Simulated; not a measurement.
PtS2 on PtS2 (PtS2 octahedral (1T); facing atoms over hollows or bridges), space group P-3m1.

```
CELL_PARAMETERS angstrom
      3.54132     0.00000     0.00000
     -1.77066     3.06688     0.00000
      0.00000     0.00000    26.02000
ATOMIC_POSITIONS crystal
  S  0.66667 0.33333 0.32532
  Pt 0.00000 0.00000 0.37328
  S  0.33333 0.66667 0.42121
  S  0.66667 0.33333 0.57879
  Pt 0.00000 0.00000 0.62672
  S  0.33333 0.66667 0.67468
```

These are PBE (plane waves to 420 eV, PAW) values and carry that method's errors. No spin–orbit coupling; PBE gaps are too small against experiment. Its k-point mesh 9×9×1, Fermi–Dirac width 0.01 eV. A dipole correction is on. The atoms were relaxed without a dispersion term, so the layers stand much further apart than in real PtS2.

List the levels next to the gap at Γ of this 1×1 cell's zone (nothing is folded), from the top of the valence band (the table ends after a fixed count of bands, which can cut a degenerate set).


| band | E − E_v (eV) |
|---|---|
| v4 | -0.300 |
| v3 | -0.300 |
| v2 | -0.295 |
| v1 | -0.295 |
| c1 | 3.157 |
| c2 | 3.157 |
| c3 | 3.171 |
| c4 | 3.171 |
